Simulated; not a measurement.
We look at the energy of the planar defects of cell A: its excess over the perfect crystal divided by two times its cross-section, so a mean of the two. Reaction: 32 Nb (bcc) → cell A.

Cell A: a periodic cell of Nb (bcc, Im-3m) with two planar defects parallel to (111), composition Nb32, 19.0 Å² in cross-section and 30.9 Å long, its in-plane vectors held at the host's; spin state with PBE: run without spin, k-point mesh 9×9×1.
```
CELL_PARAMETERS angstrom
      4.68312     0.00000     0.00000
      2.34156     4.05570     0.00000
      0.00000     0.00000    30.92955
ATOMIC_POSITIONS crystal
  Nb 0.75482 0.74759 0.02602
  Nb 0.39352 0.42824 0.00176
  Nb 0.41695 0.41653 0.08897
  Nb 0.08981 0.08010 0.05438
  Nb 0.08543 0.08228 0.14915
  Nb 0.75190 0.74905 0.11805
  Nb 0.75142 0.74929 0.21072
  Nb 0.41754 0.41623 0.18022
  Nb 0.41580 0.41710 0.27251
  Nb 0.08191 0.08404 0.24200
  Nb 0.08144 0.08428 0.33467
  Nb 0.74790 0.75105 0.30358
  Nb 0.74353 0.75324 0.39835
  Nb 0.41639 0.41681 0.36376
  Nb 0.43981 0.40510 0.45097
  Nb 0.07852 0.08574 0.42670
  Nb 0.75482 0.24759 0.92670
  Nb 0.39352 0.92824 0.95097
  Nb 0.41695 0.91653 0.86376
  Nb 0.08981 0.58010 0.89835
  Nb 0.08543 0.58228 0.80358
  Nb 0.75190 0.24905 0.83467
  Nb 0.75142 0.24929 0.74200
  Nb 0.41754 0.91623 0.77251
  Nb 0.41580 0.91710 0.68022
  Nb 0.08191 0.58404 0.71072
  Nb 0.08144 0.58428 0.61805
  Nb 0.74790 0.25105 0.64915
  Nb 0.74353 0.25324 0.55438
  Nb 0.41639 0.91681 0.58897
  Nb 0.43981 0.90510 0.50176
  Nb 0.07852 0.58574 0.52602
```

Reference: Nb (bcc, Im-3m), 1 atom in the cell, the relaxed perfect crystal repeated, atoms not moved again; spin state with PBE: run without spin, k-point mesh 9×9×37 on the run's own vectors.

Plane-wave PAW calculations with the program, its PAW set soft_1, cutoff 420 eV, 500 eV for r2SCAN. The structures are at rest with PBE, within the held lattices; other levels are single points on them. Neutral cells; Fermi-Dirac smearing of at most 0.10 eV in the solids, energies taken to zero width. The lattices are those relaxed with PBE, so at other levels the solids can be strained, which adds to the spread. Larger cells are relaxed from a start prepared with the learned potential CHGNet, on a coarser mesh till forces fall under 0.03 eV/Å, which some starts already meet. A dispersion term (D3(BJ), or D4 for r2SCAN) was computed beside these levels and is taken off wherever the name lacks it. Space groups of crystals are read within 0.01 Å. Nuclei at rest; no vibrational terms. The structures are the rest points that the relaxations reached, not proven lowest. No correction for cell size. The meshes may leave some tens of mJ/m² unsettled. Cell A has symmetry Cmce within 0.02 Å and got no random move, so less symmetric positions, which may lie lower, weren't tried. Values are rounded to 10 mJ/m².

**Question.** What value does r2SCAN give?

**Answer.** 1750 mJ/m², for 32 Nb (bcc) → cell A.

**Question.** How does the value move with the functional?

**Answer.** 
| Functional | value (mJ/m²) | less r2SCAN |
|---|---|---|
| PBE | 1710 | -40 |

The levels shown span only 40 mJ/m², too little to tell them apart.
